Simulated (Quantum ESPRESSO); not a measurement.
## Quick settings and what they miss: SrPt2 (Fd-3m, 6 atoms in the cell)

Self-consistent single point.

```yaml
crystal:
  lattice:
    - [0.00000, 3.94347, 3.94347]
    - [3.94347, 0.00000, 3.94347]
    - [3.94347, 3.94347, 0.00000]
  atoms:
    - { symbol: Sr, position: [0.75000, 0.75000, 0.75000] }
    - { symbol: Sr, position: [0.50000, 0.50000, 0.50000] }
    - { symbol: Pt, position: [0.12500, 0.62500, 0.12500] }
    - { symbol: Pt, position: [0.12500, 0.12500, 0.12500] }
    - { symbol: Pt, position: [0.62500, 0.12500, 0.12500] }
    - { symbol: Pt, position: [0.12500, 0.12500, 0.62500] }
```

Method: PBEsol, PSlibrary PAW (PBE) pseudopotentials (plane waves; Quantum ESPRESSO).

Base settings: ecutwfc = 45 Ry; ecutrho = 450 Ry; occupations = smearing; smearing = mp; degauss = 0.019992 Ry; input_dft = pbesol; potentials = {Sr: Sr.pbe-spn-kjpaw_psl.1.0.0.UPF, Pt: Pt.pbe-n-kjpaw_psl.1.0.0.UPF}; K_POINTS = automatic 6 6 6 0 0 0; conv_thr = 1e-09 Ry; mixing_beta = 0.4.

Tight run (finer mesh or higher cutoff; not a proven limit): ecutwfc: 45 Ry → 63 Ry; ecutrho: 450 Ry → 630 Ry; conv_thr: 1e-09 Ry → 7.3e-11 Ry; K_POINTS: automatic 6 6 6 0 0 0 → automatic 9 9 9 0 0 0. It gave Fermi level (on the code's own zero) 13.19 eV; pressure -5.81 GPa.

Quick runs, as changes from the base:
- A: the base itself
- B: ecutwfc: 45 Ry → 31 Ry; ecutrho: 450 Ry → 310 Ry; smearing: mp → fd; degauss: 0.019992 Ry → 0.0147 Ry; K_POINTS: automatic 6 6 6 0 0 0 → automatic 4 4 4 1 1 1
- C: ecutwfc: 45 Ry → 27 Ry; ecutrho: 450 Ry → 270 Ry
- D: ecutwfc: 45 Ry → 27 Ry; ecutrho: 450 Ry → 270 Ry; K_POINTS: automatic 6 6 6 0 0 0 → automatic 1 1 1 0 0 0
- E: ecutwfc: 45 Ry → 22 Ry; ecutrho: 450 Ry → 220 Ry; conv_thr: 1e-09 Ry → 7.3e-05 Ry; K_POINTS: automatic 6 6 6 0 0 0 → automatic 4 4 4 0 0 0
- F: ecutwfc: 45 Ry → 31 Ry; ecutrho: 450 Ry → 310 Ry; degauss: 0.019992 Ry → 0.036749 Ry; K_POINTS: automatic 6 6 6 0 0 0 → automatic 8 8 8 0 0 0

Energies are extrapolated to zero smearing width, which holds to low order in the width alone (under cold and Methfessel-Paxton smearing the free energy itself is taken).

Dashes: pressure of E, not trusted under this conv_thr with d or f elements; time of E, under 30 s; time of D, far out of line with its count of work and so not trusted.

The count of work is k-points × plane waves × bands × iterations; it is no time. Core times come from one kind of shared machine and are given to one figure; runs under 30 s give none.

The starting cell comes from a database of computed structures (which also holds hypothetical and non-ambient phases and stackings), without a prior relaxation at this level. Its lattice was rescaled by a random factor within 2.5 % of one. Spin polarisation is off. In the base run, with a pressure of about -6 GPa the cell is away from its equilibrium volume at this level.

| run | energy less tight (meV/atom) | pressure less tight (GPa) | count of work / tight | core time / tight (rough) |
|---|---|---|---|---|
| A | 9.7 | -0.03 | 0.30 | 0.4 |
| B | 29.1 | -0.96 | 0.15 | 0.3 |
| C | 75.8 | -1.56 | 0.20 | 0.3 |
| D | 2718.8 | 16.47 | 0.016 | – |
| E | 161.9 | – | 0.027 | – |
| F | 28.4 | -1.13 | 0.27 | 0.3 |

Among the runs at the tight run's level, the energy misses run from 9.7 to 2718.8 meV/atom.
